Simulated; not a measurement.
Start from CdSe in the zinc blende structure (space group F-43m, No. 216; a = 6.196 Å).

Method: PBE, PAW, cutoff 420 eV, no spin-orbit coupling, earlier PAW set.

Base values:

- Lattice parameter a = 6.196 Å

Modification: full substitution Cd → Ge; the structure is relaxed again.

Question: What does the calculation give for the lattice parameter a after the change?

Answer: The lattice parameter a rises by 0.151 Å to 6.347 Å.

Stability against distortions was not tested. As relaxed here, GeSe is a hypothetical phase, not in the database extracts checked. The final runs are not spin-polarised.
